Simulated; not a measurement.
```xyz
2
Lattice="0.0236 2.8701 2.9271 3.0198 -0.0540 3.0047 2.9504 2.8783 0.0154" Properties=species:S:1:pos:R:3 pbc="T T T"
P      4.4852     4.2864     4.4531
In     0.0102    -0.0156     0.0073
```

No spin polarisation.

Level of theory: Kohn–Sham DFT with the r2SCAN functional, run with PAW and 500 eV plane waves, no spin-orbit coupling. Γ-centred 10×10×10 mesh, Fermi–Dirac width 0.05 eV.

Task: Predict the gap character and valence-band top at Γ.

Result: The gap character is direct at Γ and the valence-band top at Γ (three highest levels, from the VBM) is 0.00, -0.05, -0.29 eV.

The cells carry an imposed strain or load. No phonon test of stability was made. The cell was made from InP in the zinc blende structure (space group F-43m, No. 216) by this change: strain tensor (xx, yy, zz, yz, xz, xy) = (+0.67, −1.77, +0.16, −1.06, +1.58, −0.78) %.
